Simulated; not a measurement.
Take Li2S in the anti-fluorite structure (space group Fm-3m, No. 225) as the base.

```yaml
crystal:
  lattice:
    - [0.00000, 2.85283, 2.85283]
    - [2.85283, 0.00000, 2.85283]
    - [2.85283, 2.85283, 0.00000]
  atoms:
    - { symbol: Li, position: [0.25000, 0.25000, 0.25000] }
    - { symbol: Li, position: [0.75000, 0.75000, 0.75000] }
    - { symbol: S, position: [0.00000, 0.00000, 0.00000] }
```

Cartesian axes are those of the cell as printed.

Level of theory: plane-wave PAW DFT at the PBE level (unnamed code 420 eV), no spin-orbit coupling.

Perturbation: the cell is stretched by 2.50 % along z with no lateral relaxation; the atoms relax in the strained cell.

Problem. Predict the stress tensor and what it implies for the stiffness.

Solution. Stress of the strained cell less that of the base (GPa, compression positive):
```
  -0.42    0.00    0.00
   0.00   -0.42    0.00
   0.00    0.00   -2.04
```

Then −Δσ_ii/ε with ε = 0.0250 gives secant stiffness values (nonlinear terms included at this strain): C33 ≈ 81 GPa, C13 ≈ 17 GPa and C23 ≈ 17 GPa.

Whether these cells are dynamically stable was not tested.
